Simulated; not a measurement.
System: antifluorite Na2S. Method: BLYP (PAW).

Settings: plane-wave cutoff 520 eV, 10×10×10 k mesh, Fermi–Dirac smearing 0.01 eV, scalar-relativistic PAW data made under PBE.

The cell has the measured lattice: a = 6.526 Å, b = 6.526 Å, c = 6.526 Å, α = 90.00°, β = 90.00°, γ = 90.00°.

Q: Estimate the band gap that the calculation returns.

A: 
- band gap = 2.61 eV (direct)

Note: cell and atoms aren't relaxed at this level (pressure 1.3 GPa).

Computed values are for the static lattice.
